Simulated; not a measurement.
Li under a change: La on a Li site, symmetric start

The parent structure is a 12-atom supercell of Li in the bcc (W type) structure (space group Im-3m, No. 229; a = 3.4775 Å) at its relaxed geometry.

It is then changed as follows: a neutral La on a Li site, symmetric start, atoms relaxed at fixed cell.

Level of theory: r2SCAN (PAW, no spin-orbit coupling). Settings: 6×6×5 k-points, 0.05 eV Fermi–Dirac smearing.

| quantity | base | changed | shift |
|---|---|---|---|
| pressure | 0.0 GPa | 1.3 GPa | +1.3 GPa |
| energy gained by relaxation | – | 0.19 eV | – |
| largest displacement of a host atom from its site in the perfect cell | – | 0.27 Å | – |
| mean distance from the defect site to its nearest host atoms | 3.01 Å | 3.14 Å | +0.13 Å |

Final structure:

```
Li11La
1.0
   -3.47745     3.47745     3.47745
    3.47745    -3.47745     3.47745
    5.21618     5.21618    -1.73873
La Li
1 11
Direct
  0.00000   0.00000   0.00000
  0.00000   0.50000   0.00000
  0.50000   0.00000   0.00000
  0.50000   0.50000   0.00000
  0.35952   0.35952   0.33380
  0.17328   0.17328   0.63283
  0.33935   0.83186   0.33164
  0.16814   0.66065   0.66836
  0.83186   0.33935   0.33164
  0.66065   0.16814   0.66836
  0.82672   0.82672   0.36717
  0.64048   0.64048   0.66620
```

In so small a cell the defect repeats every few ångströms: this is an ordered compound, not a dilute defect. The defect started on the symmetric site and kept its symmetry, so it may sit on a saddle. The defect cell is not spin-polarised.
